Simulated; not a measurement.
wurtzite ZnS, (11-20) cell, strained to AlP (ZnS held in this type, which need not be the stable form; held in plane at the lattice of AlP): strain +1.11 and +1.21 % in plane, -0.86 % along the normal after relaxing.

```
CELL_PARAMETERS angstrom
      6.73338     0.00000     0.00000
      0.00000     6.38198     0.00000
      0.00000     0.00000     3.81215
ATOMIC_POSITIONS crystal
  Zn 0.00002 0.00156 0.00000
  S  0.99762 0.37444 0.00000
  Zn 0.66665 0.50156 0.00000
  S  0.66904 0.87444 0.00000
  Zn 0.50002 0.00156 0.50000
  S  0.49762 0.37444 0.50000
  Zn 0.16665 0.50156 0.50000
  S  0.16904 0.87444 0.50000
```

Values marked by level come from PBE (plane waves to 420 eV, PAW); r2SCAN (plane waves to 500 eV, PAW); PBE with spin-orbit coupling (plane waves to 420 eV, PAW); HSE06 (plane waves to 420 eV, PAW). Geometries and values that name no level are of the first. Values not marked SOC have no spin–orbit coupling; PBE gaps are too small against experiment. Its k-point mesh 5×5×8, Fermi–Dirac width 0.01 eV. HSE06 ran on meshes of its own (3×3×5); its edges and gaps are taken over the mesh and over extra points off it, mostly where PBE has its edges.

All levels ran on one geometry.

| level | mesh | gap (eV) | valence edge over the mean potential (eV) | conduction edge (eV) |
|---|---|---|---|---|
| PBE | 5×5×8 | 1.94 | 2.13 | 4.07 |
| r2SCAN | 5×5×8 | 2.49 | 1.85 | 4.34 |
| HSE06 | 3×3×5 | [?] | [?] | [?] |
| PBE+SOC | 5×5×8 | 1.93 | 2.13 | 4.07 |

**Question.** What belongs in the gaps?

**Answer.** 
- HSE06, gap (eV): 3.15
- HSE06, valence edge over the mean potential (eV): 1.40
- HSE06, conduction edge (eV): 4.55
